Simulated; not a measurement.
The reference is BN in the zinc blende structure (space group F-43m, No. 216).

```
BN
1.0
    0.00000     1.81234     1.81234
    1.81234     0.00000     1.81234
    1.81234     1.81234     0.00000
B N
1 1
Direct
  0.00000   0.00000   0.00000
  0.25000   0.25000   0.25000
```

Cartesian axes are those of the cell as printed.

Method: PBE, no spin-orbit coupling.

Base values:

The valley order is X along ⟨100⟩ 4.46 eV. The smallest direct gap comes out as 8.79 eV and the valence-band top at Γ is 0.00, 0.00, 0.00 eV.

Now apply this change: compressive biaxial strain of 2.50 % in the plane normal to [001], as in epitaxy on a mismatched substrate; the out-of-plane cell vector and the atoms relax.

Question: How does this affect the ratio −ε⊥/ε∥, valley order, smallest direct gap and valence-band top at Γ?

Answer: The ratio −ε⊥/ε∥ amounts to 0.43; the valley order (the lowest conduction-band minima on the path, energy above the VBM, named in the base's zone) goes from X along ⟨100⟩ 4.46 eV to X along [010] 4.17 eV; X along [001] 4.82 eV; the smallest direct gap drops by 0.01 eV, from 8.79 eV to 8.78 eV; the valence-band top at Γ (three highest levels, from the VBM) becomes 0.00, 0.00, -0.39 eV (base: 0.00, 0.00, 0.00 eV).

Stability against distortions was not tested.
